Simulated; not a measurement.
ZrMo2 (Fd-3m, No. 227) was calculated with PBE-D3(BJ) (plane waves, PAW).

Numerical settings: plane-wave cutoff 520 eV, no spin polarisation, scalar-relativistic PAW data made under PBE.

Computed at the level's own relaxed cell.

Task: Predict the equilibrium lattice constant a.

Result: 
- equilibrium lattice constant a: 7.533 Å

Note: the relaxation could not lower the start's symmetry, so the cell can be a saddle point above a distorted one.

Computed values are for the static lattice.

The result took very roughly 70 core-seconds.
